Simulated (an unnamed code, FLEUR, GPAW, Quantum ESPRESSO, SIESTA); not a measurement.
## Code comparison for CaSi2Ni2 (I4/mmm, 5 atoms in the cell)

Self-consistent single point.

```
Ca(SiNi)2
1.0
   -1.98138     1.98138     4.82047
    1.98138    -1.98138     4.82047
    1.98138     1.98138    -4.82047
Ca Si Ni
1 2 2
Direct
  0.00000   0.00000   0.00000
  0.63068   0.63068   0.00000
  0.36932   0.36932   0.00000
  0.75000   0.25000   0.50000
  0.25000   0.75000   0.50000
```

Shared settings, as the unnamed code writes them: kpoints.mp_grid.grid = 9 9 9; scf.occupations.method = gaussian; scf.occupations.width = 0.01 Ry. Potentials and cutoffs stand in the table.

```
code                                                                                                                                 model  pressure (GPa)  largest force (eV/Å)           cutoff
----------------  ------------------------------------------------------------------------------------------------------------------------  --------------  --------------------  ---------------
SIESTA            LDA PW92, numerical atomic orbitals DZP, PseudoDojo LDA standard norm-conserving potentials (rewritten from UPF to PSML)           -1.28                 0.639      grid 350 Ry
FLEUR                                                         LDA (Perdew-Zunger), all-electron FLAPW (FLEUR), scalar-relativistic valence               –                 0.178  Kmax 4.1 1/bohr
GPAW                                                                         LDA (Perdew-Wang 92), GPAW PAW datasets LDA (gpaw-data 1.0.1)           -4.99                 0.169           800 eV
unnamed                                                                                                LDA (PW92), PAW files made with PBE           -5.77                 0.208          default
Quantum ESPRESSO                                                                            LDA (PZ), PSlibrary PAW (LDA) pseudopotentials           -6.08                 0.178            50 Ry
```

A dash marks a value that a program does not give, or that is left out as unsure.

On the unnamed code's run: spin polarisation is off.

The spread over the programs that give each value: pressure within 4.80 GPa; largest force within 0.470 eV/Å.

SIESTA uses small atom-centred bases, whose incompleteness enters pressures, forces and empty levels differently from a plane-wave cutoff. FLEUR treats all electrons, but the usual bases taken here (sphere radii, linearisation, local orbitals, empty states) were not tested for convergence, so the values are no reference for the others. The unnamed code's pressure is given at a fixed set of plane waves, as the other plane-wave codes print theirs. The same LDA comes in different parametrisations, which differ slightly. In the pressure, SIESTA (by 4.49) lies more than 1 GPa from the median of the plane-wave programs. In the force vectors, SIESTA (by 0.461) lies more than 0.08 eV/Å from the median of the plane-wave programs.

The starting cell comes from a database of computed structures (which also holds hypothetical and non-ambient phases and stackings), without a prior relaxation at this level. Its lattice was rescaled by a random factor within 2.5 % of one.

Left out of this page: Elk (not drawn, or without a comparable value).

Keys are those of the unnamed code.
